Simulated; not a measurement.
**Effort and miss along a sweep of kpoints.mp_grid.grid: AgH₆CSN₃ (C2/c, 48 atoms in the cell)**

Cell: a = 7.2361 Å, b = 7.2361 Å, c = 12.0555 Å, α = 97.79°, β = 97.79°, γ = 58.53°.

Level of theory: r2SCAN, default PAW files made with PBE (plane waves).

Base settings: basis.ecutwfc = 500 eV; kpoints.mp_grid.grid = 3 3 2; hamiltonian.xc = r2scan; hamiltonian.pseudopotentials = {kind: paw} (the program's default PAW files); scf.occupations.method = fermi_dirac; scf.occupations.width = 0.1 eV.

Misses are taken against the tightest run, 6 6 3, which need not be fully converged itself. The energy is the free energy per atom.

The count of work is k-points × plane waves × bands × iterations; it is no time, and leaves out set-up, grids and terms that scale otherwise. Core times come from one kind of shared machine and are given to one figure; runs under 30 s give none.

The starting cell comes from a database of published, mostly measured structures (it also holds non-ambient and calculated ones), without a prior relaxation at this level. Its lattice was rescaled by a random factor within 2.5 % of one. In the base run, the pressure is about 28 GPa and forces reach 16 eV/Å. Both come mostly from N–H bonds that are too short, as is usual for hydrogen positions from X-ray diffraction, so the pressure doesn't tell how far the cell is from its equilibrium volume.

The runs (kpoints.mp_grid.grid): 1 1 1 | 2 2 1 | 3 3 2 | 4 4 2 | 5 5 3 | 6 6 3.

Task: Which is the coarsest setting among those run that, with all tighter ones, holds the energy within 10 meV/atom of the reference, and what does it save?

Result: 2 2 1, off by 0.04 meV/atom; it needs 0.088 of the reference's count of work and about 0.1 of the reference's time.

| kpoints.mp_grid.grid | energy less reference (meV/atom) | largest difference in the force on any atom (eV/Å) | count of work / reference | core time / reference (rough) |
|---|---|---|---|---|
| 1 1 1 | 12.85 | 0.283 | 0.029 | – |
| 2 2 1 | 0.04 | 0.005 | 0.088 | 0.1 |
| 3 3 2 | 0.00 | 0.000 | 0.24 | 0.3 |
| 4 4 2 | 0.00 | 0.000 | 0.41 | 0.4 |
| 5 5 3 | 0.00 | 0.000 | 0.71 | 0.8 |
| 6 6 3 | 0.00 | 0.000 | 1.0 | 1 |

Left out of this page: 1 run of the series stopped by limits of time or memory.

Keys are those of the program.
